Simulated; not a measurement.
# AlRu under a change: strain tensor (xx, yy, zz, yz, xz, xy) = (+0.09, −1.06, +0.13, +1.61, −0.73, +0.42) %

Consider AlRu in the CsCl type structure (space group Pm-3m, No. 221; a = 3.0048 Å; relaxed with 0.1 eV smearing). Axes: x, y, z lie along the cube axes.

It is then changed as follows: the symmetric strain tensor [0.0009 0.0042 -0.0073; 0.0042 -0.0106 0.0161; -0.0073 0.0161 0.0013]; the atoms relax in the strained cell.

The values are results of PBE (plane waves to 420 eV, PAW, without spin-orbit coupling), not measurements. Settings: 19×19×19 k-points, 0.1 eV Fermi–Dirac smearing.

The volume per atom drops by 0.12 Å³ to 13.45 Å³ and the space group changes from Pm-3m (No. 221) to P-1 (No. 2). The shortest interatomic distance decreases by 0.055 Å, from 2.602 Å to 2.547 Å and the energy increases by 8.7 meV/atom. The pressure (mean of the normal stresses, compression positive) goes from zero to 2.0 GPa and the band gap is still zero. The stress (xx, yy, zz, yz, xz, xy; compression positive) comes out as (1.4, 3.4, 1.3, -4.2, 2.0, -1.3) GPa.

Stability against distortions was not tested. The final runs are not spin-polarised.

The program is a code for electronic structure.
